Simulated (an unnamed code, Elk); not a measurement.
An Elk input for a self-consistent single point of Tl (P6_3/mmc, 2 atoms in the cell) (DFT, PBE, all-electron FP-LAPW, Elk's shipped species files, APW+lo basis with extra local orbitals):

```
tasks
  0

xctype
  20

rgkmax
  8.0

gmaxvr
  14.0

nxlo
  2

lorbcnd
  .true.

lmaxi
  2

stype
  3

swidth
  0.00183747

avec
    6.6024835419    0.0000000764    0.0000000000
   -3.3012418371    5.7179184371    0.0000000000
    0.0000000000    0.0000000000   10.6599091642

sppath
  'species/'

atoms
  1   : nspecies
  'Tl.in'   : spfname
  2   : natoms; atposl, bfcmt below
  0.3333333333  0.6666666667  0.2500000000    0.0 0.0 0.0
  0.6666666667  0.3333333333  0.7500000000    0.0 0.0 0.0

ngridk
  9 9 5
```

Write the same calculation as an input for the unnamed code.

One input that does it (others would too):

Unnamed-code input:
```yaml
crystal:
  lattice:
    - [3.493884, 0.000000, 0.000000]
    - [-1.746942, 3.025792, 0.000000]
    - [0.000000, 0.000000, 5.640981]
  atoms:
    - { symbol: Tl, position: [0.333333, 0.666667, 0.250000] }
    - { symbol: Tl, position: [0.666667, 0.333333, 0.750000] }
basis:
  ecutwfc: 420.0
kpoints:
  mp_grid:
    grid: [9, 9, 5]
hamiltonian:
  xc: pbe
  pseudopotentials:
    paw: { folder: ./paw }
    kind: paw
scf:
  occupations:
    method: fermi_dirac
    width: 0.05
output:
  forces: true
  eigenvalues: true
  stress: true
```

Basis, cutoffs, solver keys and any potentials are the target program's own. This input uses DFT, PBE, plane waves, PAW files.

The starting cell comes from a database of computed structures (which also holds hypothetical and non-ambient phases and stackings), without a prior relaxation at this level. Its lattice was rescaled by a random factor within 2.5 % of one. For this run, on top of that: lattice scaled by 0.98.
